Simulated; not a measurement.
Consider KMgF$_{3}$ in the cubic perovskite structure (space group Pm-3m, No. 221; a = 3.9913 Å). Axes: x, y, z lie along the cube axes.

Method: PBEsol (plane waves to 420 eV, PAW, no spin-orbit coupling).

Modification: the cell is stretched by 0.60 % along z with no lateral relaxation, atoms relaxed at fixed cell.

Problem. Predict the stress tensor and what it implies for the stiffness.

Solution. Stress of the strained cell less that of the base (GPa, compression positive):
```
  -0.23    0.00    0.00
   0.00   -0.23    0.00
   0.00    0.00   -0.80
```

Then −Δσ_ii/ε with ε = 0.0060 gives relaxed-ion elastic constants: C33 ≈ 134 GPa.

Stability against distortions was not tested.

The program is a code for electronic structure.
